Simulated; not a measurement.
HfGe2 (model structure, started from the Al2Cu type, P4/mmm, No. 123, 6 atoms in the cell): properties by level of theory

```csv
level (code),volume per atom (Å³/atom),formation enthalpy (eV/atom)
PBE,22.41,-0.119
PBEsol,21.46,-0.157
PBE-D3(BJ),21.67,-0.127
```

The program's density-functional and Hartree–Fock values are scalar-relativistic unless marked +SOC, with PAW data made under PBE.

A model structure was made by putting elements into a prototype or built by hand; it is no filed structure, need not be a known phase, and can be a saddle point held by its symmetry.

The program is an electronic-structure code.
